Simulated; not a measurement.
CaC₆ (R-3m, No. 166), treated with PBE (PAW).

Settings: plane-wave cutoff 520 eV, 16×16×16 k mesh, Fermi–Dirac smearing 0.05 eV, scalar-relativistic PAW data made under PBE.

The cell is scaled about its equilibrium volume:

Shape and atoms are relaxed at each volume.

```
V (Å³/atom)  P (GPa)   c (Å)  a (Å)
-----------  -------  ------  -----
10.101          4.75  13.092  4.325
10.311          2.17  13.306  4.335
10.522          0.01  13.529  4.343
10.732         -1.84  13.756  4.350
10.943         -3.26  13.997  4.354
```

Note: the relaxation could not lower the start's symmetry, so the cell can be a saddle point above a distorted one.
